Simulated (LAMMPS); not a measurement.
Molecular dynamics of a melt made from Cu (fcc), 256 atoms, at 1360 K and 0 GPa, brought to that temperature within a few picoseconds.

Model: classical MD, pair style bop, file AlCu.bop.table, run in LAMMPS.

**Question.** Predict the first peak of g(r), the density, the self-diffusion coefficient of Cu (not corrected for cell size).

**Answer.** first peak of g(r): 2.47 Å, height 2.7; density: 8.531 ± 0.003 g/cm³; self-diffusion coefficient of Cu (not corrected for cell size): (2.9 ± 0.1) × 10^-5 cm²/s.
